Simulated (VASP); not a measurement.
BaF2: energy against strain

BaF2 (fluorite, Fm-3m, 19.634 Å³/atom and stress up to 0.01 GPa in the relaxed cell, cube axes along x, y and z) under a strain ε along a cube axis (axis z), the other axes held. PBEsol in VASP (plane waves, PAW), 600 eV, 8×8×8 Γ-centred mesh, Gaussian smearing 0.05 eV; ions are relaxed, or left where forces stay under 0.02 eV/Å, within the symmetry of each cell.

Here s stands for strain and y for E less E0.

| strain (%) | E less E0 (meV/atom) |
|---|---|
| -3.00 | ? |
| -1.50 | 1.83 |
| -1.00 | 0.91 |
| -0.50 | 0.30 |
| 0.00 | 0.00 |
| 0.50 | -0.02 |
| 1.00 | 0.23 |
| 1.50 | 0.78 |

Task: Fit y against s with a parabola, and predict the withheld value at s = -3.00.

Result: Least squares gives y = -0.006 - 0.3450·s + 0.5814·s². Residuals (row less fit): 0.010, -0.010, -0.012, 0.006, 0.013, 0.000, -0.005; standard error 0.012 (degrees of freedom: 4). The computed stress is practically zero at s = 0, so the linear term, and with it the dip below zero at s = 0.50, is not a property of the crystal. It is a numerical mismatch between energy and stress, most likely from the finite plane-wave basis (Pulay stress), and it is in the withheld value too. Twice the quadratic coefficient over the volume, 2 × 0.5814 meV × 10⁴ × 0.1602 / 19.634 Å³, is the elastic constant C11 = 94.9 ± 0.9 GPa (± standard error of the fit, which holds the terms cut off). At the withheld row, y = -0.006 - 0.3450 × (-3.0) + 0.5814 × (-3.0)² = 6.262 meV/atom. The calculation gives 6.39 meV/atom, 0.128 meV/atom above the prediction (2.0 % of the range of y in the table). The row lies outside the fitted rows, so this is an extrapolation. From the scatter of the fitted rows alone, a prediction at this place has a standard error of 0.046 meV/atom, so the miss is 2.8 times that.

A polynomial of degree 3 through the 12 other runs of the series gives 6.38 there, so most of the miss is curvature that the fit leaves out. Rows are the converged runs of the series near zero and its far end, less any whose ions stayed unrelaxed beside relaxed ones; series whose fitted rows scatter by over a few per cent of the range, as at a crossing or softening among them, aren't shown in this form. Most that stay on the fit to the last digits aren't either.
